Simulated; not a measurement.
Start from GaAs in the zinc blende structure (space group F-43m, No. 216; a = 5.746 Å). Axes: x, y, z lie along the cube axes.

Structures relaxed with the program, PBE, PAW, cutoff 420 eV, no spin-orbit coupling, earlier PAW set.

Base:

Simulated powder pattern, Cu Kα1, λ = 1.54056 Å (kinematic, ideal powder, no thermal factors, no anomalous dispersion; the 14 strongest lines at most, above 2 %, up to 2θ = 90°):

```
2θ (°)  I/Imax (%)    hkl
------  ----------  -----
26.85          100  (111)
44.56           75  (220)
52.80           45  (311)
64.85           12  (400)
71.51           18  (331)
82.10           24  (422)
88.30           14  (511)
```

Perturbation: biaxial strain +3.33 %, plane normal [111], relaxed out of plane (Cartesian); in-plane vectors clamped, the third vector and the atoms free.

After the change:

Simulated powder pattern, Cu Kα1, λ = 1.54056 Å (kinematic, ideal powder, no thermal factors, no anomalous dispersion; the 14 strongest lines at most, above 2 %, up to 2θ = 90°):

```csv
2θ (°),I/Imax (%),hkl
26.11,100,(111)
27.21,33,(1 -1 1)
43.05,53,(220)
44.48,48,(202)
51.05,16,(131)
51.68,33,(311)
52.93,13,(3 -1 1)
63.63,16,(400)
68.94,12,(331)
72.07,6.4,(3 -1 3)
78.92,8.5,(242)
79.93,16,(422)
82.91,7.4,(4 -2 2)
85.33,7.5,(151)
```

The indices refer to the base's conventional cell; one index is shown for lines that coincide. The space group is now R3m (No. 160).

Stability against distortions was not tested.
